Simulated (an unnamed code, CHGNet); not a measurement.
## Al₄C₃ (R-3m, No. 166): properties by level of theory

| level (code) | lattice constant a (Å) | lattice parameter c (Å) |
|---|---|---|
| CHGNet-r²SCAN (CHGNet) | 3.324 | 25.201 |
| r²SCAN+rVV10 (unnamed code) | 3.334 | 24.924 |
| HSE06 (unnamed code) | 3.332 | 24.933 |
| Hartree–Fock (unnamed code) | 3.343 | 25.043 |

The unnamed code's density-functional and Hartree–Fock values are scalar-relativistic unless marked +SOC, with PAW data made under PBE.

The unnamed code is a first-principles code.
